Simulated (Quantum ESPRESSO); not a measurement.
**Several settings converged on ZrNi (Cm, 4 atoms in the cell)**

```yaml
crystal:
  lattice:
    - [1.63941, -5.04623, 0.00000]
    - [1.63941, 5.04623, 0.00000]
    - [0.00000, 0.00000, 4.05742]
  atoms:
    - { symbol: Zr, position: [0.63783, 0.36217, 0.26232] }
    - { symbol: Zr, position: [0.36217, 0.63783, 0.75000] }
    - { symbol: Ni, position: [0.91683, 0.08317, 0.25000] }
    - { symbol: Ni, position: [0.08317, 0.91683, 0.75000] }
```

Base method: PBEsol, GBRV 1.5 ultrasoft (PBESOL) pseudopotentials (plane waves; Quantum ESPRESSO 7.5).

Base settings: ecutwfc = 50 Ry; ecutrho = 400 Ry; occupations = smearing; smearing = fd; degauss = 0.0073499 Ry; potentials = {Zr: zr_pbesol_v1.uspp.F.UPF, Ni: ni_pbesol_v1.4.uspp.F.UPF}; K_POINTS = automatic 4 4 3 0 0 0; conv_thr = 1e-10 Ry; mixing_beta = 0.4.

The count of work is k-points × plane waves × bands × iterations; it is no time. Core times come from one kind of shared machine, to one figure; runs under 30 s give none.

**The plane-wave cutoff**

Moved along: ecutrho.

The second cell is the first with its lattice scaled by 0.98.

The mesh stays at the base's, so the ladder's end is converged at best in this setting alone.

Only quantities that move along the ladder and can be compared are tabulated.

```tsv
ecutwfc	free energy less the last step's (meV/atom)	energy of the compressed cell less the first (meV/atom)	pressure (GPa)	largest difference of a force vector from the last step's (eV/Å)	count of work / last	core time / last (rough)
17.5 Ry	51622.29	866.55	-1727.46	2.478	0.059	–
22 Ry	13478.98	-51.34	-574.86	0.362	0.091	–
28 Ry	2126.39	34.82	-127.14	0.055	0.11	0.1
35 Ry	182.53	-5.60	-21.07	0.012	0.21	0.2
50 Ry	6.59	-5.97	-5.38	0.001	0.26	0.3
120 Ry	0.00	-5.99	-5.37	0.000	1.0	1
```

Coarsest ecutwfc that holds the forces within 0.02 eV/Å of the last step, with all finer ones: 35 Ry, at 0.21 of the last step's count of work and about 0.2 of the last step's time; the step before is off by 0.055 eV/Å.

Coarsest ecutwfc that holds the energy of the compressed cell less the first within 2 meV/atom of the last step, with all finer ones: 35 Ry, at 0.21 of the last step's count of work and about 0.2 of the last step's time; the step before is off by 41 meV/atom.

Coarsest ecutwfc that holds the pressure within 0.1 GPa of the last step, with all finer ones: 50 Ry, at 0.26 of the last step's count of work and about 0.3 of the last step's time; the step before is off by 16 GPa.

At the lowest cutoff the pressure lies 1720 GPa under the last step's, the usual sign of Pulay stress in an incomplete plane-wave basis.

**The cutoff for other potential files**

Level: DFT, PBEsol, plane waves, PSlibrary PAW (PBE) pseudopotentials.

In this ladder: pseudopotentials = {Zr: Zr.pbe-spn-kjpaw_psl.1.0.0.UPF, Ni: Ni.pbe-n-kjpaw_psl.1.0.0.UPF}; input_dft = pbesol. Moved along: ecutrho.

The mesh stays at the base's, so the ladder's end is converged at best in this setting alone.

Only quantities that move along the ladder and can be compared are tabulated.

| ecutwfc | free energy less the last step's (meV/atom) | pressure (GPa) | largest difference of a force vector from the last step's (eV/Å) | count of work / last | core time / last (rough) |
|---|---|---|---|---|---|
| 25 Ry | 1065.84 | -59.55 | 0.113 | 0.11 | – |
| 30 Ry | 222.74 | -16.38 | 0.037 | 0.14 | 0.3 |
| 38 Ry | 61.70 | -6.43 | 0.006 | 0.20 | 0.1 |
| 55 Ry | 13.46 | -5.39 | 0.001 | 0.33 | 0.3 |
| 110 Ry | 0.00 | -5.17 | 0.000 | 1.0 | 1 |

Coarsest ecutwfc that holds the free energy within 5 meV/atom: not settled: the last two steps still differ by 13 meV/atom, over half the tolerance, so the ladder does not show it.

Coarsest ecutwfc that holds the forces within 0.02 eV/Å of the last step, with all finer ones: 38 Ry, at 0.20 of the last step's count of work (the times at 30 and 38 Ry run against the count of work, which is noise of the shared machine); the step before is off by 0.037 eV/Å.

Coarsest ecutwfc that holds the pressure within 1 GPa of the last step, with all finer ones: 55 Ry, at 0.33 of the last step's count of work and about 0.3 of the last step's time; the step before is off by 1.3 GPa.

At the lowest cutoff the pressure lies 54.4 GPa under the last step's, the usual sign of Pulay stress in an incomplete plane-wave basis.

**The relaxed cell against the cutoff**

On ZrNi (Cmcm, 4 atoms in the cell): atoms on their sites.

In this ladder: calculation = vc-relax; tprnfor = default; tstress = default. Moved along: ecutrho.

The mesh stays at the base's, so the ladder's end is converged at best in this setting alone.

Only quantities that move along the ladder and can be compared are tabulated.

```csv
ecutwfc,relaxed volume (Å³/atom),relaxation steps,core time / last (rough)
25 Ry,12.191,8,0.2
35 Ry,15.361,8,0.4
50 Ry,16.132,7,0.4
75 Ry,16.133,7,1
```

Coarsest ecutwfc that holds the relaxed volume within 0.032 Å³/atom of the last step, with all finer ones: 50 Ry, at about 0.4 of the last step's time; the step before is off by 0.77 Å³/atom.

At the lowest cutoff the cell relaxes to a volume 24 % smaller than at the highest.

On the base run: the starting cell comes from a database of computed structures (which also holds hypothetical and non-ambient phases and stackings), without a prior relaxation at this level. Its lattice was rescaled by up to half a per cent. One atom was moved a little off its site on purpose. Spin polarisation is off. Without a gap this mesh is coarse (it stands for a supercell whose shortest vector is 12 Å).
